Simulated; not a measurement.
We consider LaI3 (Cmcm, No. 63; cell taken from a computed entry), described by r²SCAN0 (PAW).

Numerical settings: plane-wave cutoff 520 eV, 6×6×2 k mesh (along the axes of the cell as run), Fermi–Dirac smearing 0.01 eV, scalar-relativistic PAW data made under PBE.

Cell (relaxed with PBEsol):

```cif
data_I6La2
_chemical_formula_sum 'La2 I6'
_space_group_name_H-M_alt 'P 1'
_space_group_IT_number 1
_cell_length_a 7.42161
_cell_length_b 7.42161
_cell_length_c 9.90705
_cell_angle_alpha 90.000
_cell_angle_beta 90.000
_cell_angle_gamma 145.699
loop_
_space_group_symop_operation_xyz
  'x, y, z'
loop_
_atom_site_label
_atom_site_type_symbol
_atom_site_fract_x
_atom_site_fract_y
_atom_site_fract_z
_atom_site_occupancy
La1 La 0.25810 0.74190 0.25000 1
La2 La 0.74190 0.25810 0.75000 1
I1 I 0.64672 0.35328 0.43565 1
I2 I 0.35328 0.64672 0.56435 1
I3 I 0.35328 0.64672 0.93565 1
I4 I 0.64672 0.35328 0.06435 1
I5 I 0.08130 0.91870 0.75000 1
I6 I 0.91870 0.08130 0.25000 1
```

Question: What does this level give for the band gap, smallest direct gap on the k points sampled and direct gap at Γ?

Answer: 
- band gap = 3.58 eV (on the SCF k mesh)
- smallest direct gap on the k points sampled = 3.80 eV
- direct gap at Γ = 4.00 eV

Note: cell and atoms aren't relaxed at this level (largest force component 0.19 eV/Å, pressure 1.9 GPa).

Spin–orbit coupling is not included; with these elements it can move the gap by several tenths of an eV or more.

Computed values are for the static lattice.
